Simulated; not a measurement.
Here is the system:

End structure of F on the unreconstructed (110) surface of CoAl (top plane Al + Co), one in a 1x1 cell, started at the site 'top Co':

```yaml
crystal:
  lattice:
    - [2.85195, 0.00000, 0.00000]
    - [0.00000, 4.03327, 0.00000]
    - [0.00000, 0.00000, 25.50000]
  atoms:
    - { symbol: Al, position: [0.00000, 0.50000, 0.37758] }
    - { symbol: Co, position: [0.50000, 0.00000, 0.38433] }
    - { symbol: Al, position: [0.00000, 0.00000, 0.46046] }
    - { symbol: Co, position: [0.50000, 0.50000, 0.46089] }
    - { symbol: Al, position: [0.00000, 0.50000, 0.53963] }
    - { symbol: Co, position: [0.50000, 0.00000, 0.53955] }
    - { symbol: Al, position: [0.00000, 0.00000, 0.61980] }
    - { symbol: Co, position: [0.50000, 0.50000, 0.61792] }
    - { symbol: F, position: [0.50000, 0.50000, 0.68879] }
```

Set-up: 9 atoms, 6.2 Å thick at the start under the adsorbate (thin: gaps and levels are the slab's own); mesh 10x8x1; 0.1 eV smearing; dipole correction on; 4 atoms held, the rest relaxed; start symmetry kept, larger cells not searched; no spin, no spin-orbit, no U, no dispersion correction.

A negative energy means that adsorption releases energy.

What is the computed change of the work function (PBE)?

2.63 eV

What is the computed work function of the top face (PBE)?

7.47 eV
